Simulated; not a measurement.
The parent structure is SnSe2 in the CdI2 type structure (space group P-3m1, No. 164; a = 3.840 Å, c = 6.007 Å; layered, stacked along the Cartesian z axis). Axes: x lies along a and z along c of the hexagonal cell.

All numbers come from plane-wave PAW DFT at the PBE-D3(BJ) level (unnamed code 420 eV), no SOC.

For the base:

The band gap comes out as 0.36 eV.

It is then changed as follows: uniaxial strain ε_xx = +1.00 %, all other strain components held at zero; the atoms relax in the strained cell.

Problem. Estimate the effect on the stress and band gap.

Solution. The stress (xx, yy, zz, yz, xz, xy; compression positive) comes out as (-0.99, -0.28, -0.18, 0.02, 0.00, 0.00) GPa; the band gap falls by 0.05 eV, from 0.36 eV to 0.31 eV.

Gaps are read on the SCF mesh and a high-symmetry path. Stability against distortions was not tested.
